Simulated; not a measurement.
Cell and atoms of amorphous Si₂₄O₄₉K₂: The frame is taken from the quench, at a set temperature of 300 K (mean kinetic temperature of the stretch 353 K), run with the CHGNet potential and a short-range wall. O atoms were pushed apart under 1.9 Å during the dynamics, to hinder bonds among them. The volume is set by the preparation, not predicted. It is a model cell: composition and starting density were chosen by hand, and all elements were melted together. The stretch lasted under a few ps.

```
CELL_PARAMETERS angstrom
     10.48821     0.00000     0.00000
      0.00000    10.48821     0.00000
      0.00000     0.00000    10.48821
ATOMIC_POSITIONS crystal
  Si 0.06396 0.73362 0.77418
  Si 0.62585 0.12134 0.32094
  Si 0.82821 0.86148 0.70769
  Si 0.16008 0.64068 0.19072
  Si 0.72742 0.71879 0.46350
  Si 0.33058 0.15870 0.95316
  Si 0.89655 0.28194 0.51760
  Si 0.51982 0.27420 0.79500
  Si 0.75171 0.87720 0.21803
  Si 0.28037 0.65052 0.93904
  Si 0.12015 0.08386 0.46157
  Si 0.66926 0.91575 0.95276
  Si 0.37972 0.52506 0.70265
  Si 0.04900 0.93444 0.21159
  Si 0.71531 0.13208 0.61849
  Si 0.93855 0.43494 0.13132
  Si 0.82726 0.45896 0.39729
  Si 0.12728 0.20320 0.12553
  Si 0.24519 0.87442 0.61022
  Si 0.60450 0.17471 0.04470
  Si 0.38414 0.90703 0.86079
  Si 0.45081 0.72795 0.51494
  Si 0.31986 0.51160 0.41761
  Si 0.34023 0.22395 0.33983
  O  0.57805 0.18151 0.67912
  O  0.47153 0.14338 0.35039
  O  0.97937 0.86587 0.74857
  O  0.37824 0.20944 0.81777
  O  0.78209 0.00451 0.66891
  O  0.17441 0.73977 0.65241
  O  0.01525 0.30245 0.17862
  O  0.95431 0.42784 0.49541
  O  0.79876 0.77065 0.58887
  O  0.29280 0.00940 0.93583
  O  0.35339 0.92530 0.71314
  O  0.19800 0.23782 0.98840
  O  0.82725 0.24499 0.65087
  O  0.74434 0.82965 0.84205
  O  0.08086 0.05151 0.11041
  O  0.37489 0.37884 0.36290
  O  0.77334 0.76441 0.32624
  O  0.28853 0.48808 0.57288
  O  0.39405 0.75269 0.90391
  O  0.32859 0.82998 0.48305
  O  0.60703 0.27463 0.92432
  O  0.70985 0.06246 0.99332
  O  0.48570 0.41507 0.73147
  O  0.44716 0.16414 0.05697
  O  0.98711 0.16800 0.47017
  O  0.89701 0.93034 0.19517
  O  0.59149 0.78992 0.48261
  O  0.04957 0.55017 0.12270
  O  0.70409 0.81824 0.07817
  O  0.28195 0.63152 0.09121
  O  0.25280 0.20979 0.21889
  O  0.11987 0.79732 0.19383
  O  0.30331 0.53338 0.83687
  O  0.77476 0.31801 0.41928
  O  0.14890 0.72750 0.90653
  O  0.21055 0.58583 0.33181
  O  0.45982 0.66111 0.66187
  O  0.23504 0.18285 0.44720
  O  0.66540 0.20979 0.19300
  O  0.64472 0.98488 0.25781
  O  0.85019 0.48712 0.24504
  O  0.96974 0.61340 0.76267
  O  0.13984 0.98768 0.58104
  O  0.73795 0.56820 0.45528
  O  0.43571 0.61955 0.40656
  O  0.10347 0.98515 0.34479
  O  0.87501 0.40810 0.99986
  O  0.53547 0.95295 0.88647
  O  0.69385 0.11595 0.46494
  K  0.74536 0.58310 0.90541
  K  0.04751 0.39789 0.82445
```

Computed with PBE, scalar-relativistic without spin-orbit coupling (plane waves to 420 eV, PAW). Sampling: the zone centre alone; Fermi-Dirac width 0.02 eV; no spin polarisation.

Question: What static pressure (without the ions' kinetic part) does the frame have on this sampling and cutoff?

Answer: -0.61 GPa

Question: Give the forces on the atoms.

Answer: 
```tsv
atom	Fx	Fy	Fz
Si1	-1.52	-2.06	-1.67
Si2	-0.78	1.50	1.02
Si3	0.27	0.47	1.55
Si4	-0.73	0.13	0.12
Si5	-0.59	1.31	0.69
Si6	-1.09	-0.52	0.68
Si7	0.03	0.53	-0.89
Si8	-0.43	-0.33	-2.02
Si9	0.67	-0.52	0.00
Si10	-0.24	2.04	-0.63
Si11	-1.10	-0.33	-0.04
Si12	1.45	-0.77	-0.26
Si13	0.51	0.70	-2.38
Si14	0.60	0.44	-0.88
Si15	-0.49	0.73	0.14
Si16	1.38	-0.40	-1.00
Si17	1.21	1.15	-1.17
Si18	-0.84	-0.44	0.80
Si19	-0.41	-0.54	-0.56
Si20	1.58	-0.17	1.11
Si21	1.66	-0.97	1.25
Si22	0.23	0.79	-0.41
Si23	0.32	1.03	0.00
Si24	0.41	1.50	1.53
O25	0.99	0.30	0.74
O26	0.24	0.13	-0.28
O27	-0.41	0.16	0.38
O28	0.72	0.90	-0.39
O29	-0.31	0.03	0.25
O30	-0.20	1.26	1.15
O31	1.50	-1.16	-0.41
O32	0.00	0.08	-0.08
O33	0.92	-0.40	0.14
O34	0.10	-1.07	0.18
O35	-0.70	-0.25	-1.05
O36	0.24	-0.05	-0.10
O37	-0.48	-0.51	-0.04
O38	0.32	0.70	-0.53
O39	0.55	0.93	0.15
O40	-0.34	-1.26	-0.48
O41	0.34	1.33	-1.77
O42	0.72	0.38	0.83
O43	-0.18	1.43	0.17
O44	1.27	-0.33	1.33
O45	0.20	1.15	-0.74
O46	-0.74	0.09	0.66
O47	1.01	-0.59	0.39
O48	0.69	-0.39	0.54
O49	0.69	-0.47	0.34
O50	-1.40	-0.30	0.43
O51	-1.88	-0.25	0.47
O52	0.95	0.78	0.78
O53	-0.90	0.99	-0.16
O54	0.31	-0.78	0.20
O55	-0.73	-0.19	-1.68
O56	0.03	-1.58	-0.08
O57	-0.65	-0.06	0.71
O58	-0.54	-0.82	-0.39
O59	-0.14	0.29	-0.08
O60	-0.90	-0.32	-0.69
O61	-1.02	-0.84	-0.62
O62	0.89	0.05	1.01
O63	-1.18	0.21	-0.97
O64	0.82	-2.44	-0.24
O65	-0.80	0.20	2.17
O66	0.65	0.98	0.37
O67	0.92	-0.11	0.51
O68	-0.48	-0.80	0.59
O69	-0.30	-1.34	0.23
O70	-0.05	0.30	0.54
O71	-0.30	0.19	-0.29
O72	-1.94	-0.69	-0.01
O73	-0.57	-0.84	-0.83
K74	0.12	-0.11	-0.17
K75	-0.14	-0.17	-0.18
```
(forces in eV/Å)
